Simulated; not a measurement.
Where the default PAW files enter, the runs use the earlier of the program's two default sets.

Consider the following.

```xyz
3
Lattice="4.4828 0.0000 0.0000 -2.2414 3.8822 0.0000 2.2414 1.2941 3.6602" Properties=species:S:1:pos:R:3 pbc="T T T"
Mg     2.2414     3.8822     2.7451
Mg     2.2414     1.2941     0.9150
Si     0.0000     0.0000     0.0000
```

Space group of this cell: Fm-3m. The cell is taken as given.

Transport runs along the normal of the first two printed cell vectors, the (111) plane of the conventional cell.

No gap correction and no spin-orbit coupling; mid-gap is the computed energy nearest the middle.

Estimate the band gap and the smallest decay constant κ at mid-gap that r2SCAN returns for this system.

Gap 0.45 eV on a 10×10×10 mesh; κ = 0.075 1/Å, at the zone centre.
